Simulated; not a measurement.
Consider Mg3Sb2 (space group P-3m1, No. 164).

```
CELL_PARAMETERS angstrom
      4.59592     0.00000     0.00000
     -2.29796     3.98018     0.00000
      0.00000     0.00000     7.27158
ATOMIC_POSITIONS crystal
  Sb 0.33333 0.66667 0.22580
  Sb 0.66667 0.33333 0.77420
  Mg 0.00000 0.00000 0.00000
  Mg 0.33333 0.66667 0.63237
  Mg 0.66667 0.33333 0.36763
```

Cartesian axes are those of the cell as printed.

Levels (PAW): PBE (420 eV, spin-orbit coupling left out); r2SCAN (500 eV, spin-orbit coupling left out).

Its gap is 0.15 eV with PBE and 0.59 eV with r2SCAN.

The change: compressive biaxial strain of 3.83 % in the plane normal to [001], as in epitaxy on a mismatched substrate; the out-of-plane cell vector and the atoms relax.

With PBE the gap becomes 0.30 eV.

Task: If the r2SCAN correction stayed the same, what would the r2SCAN gap be, and what does the r2SCAN run give?

Result: A rigid correction of +0.44 eV gives 0.74 eV. The r2SCAN run gives 0.64 eV, so the correction itself changes by -0.10 eV.

Single points use the geometry relaxed with PBE. With Sb present, leaving out spin-orbit coupling can change the band edges. Whether these cells are dynamically stable was not tested. The zero or small gap of Mg3Sb2 can change with the level of theory.
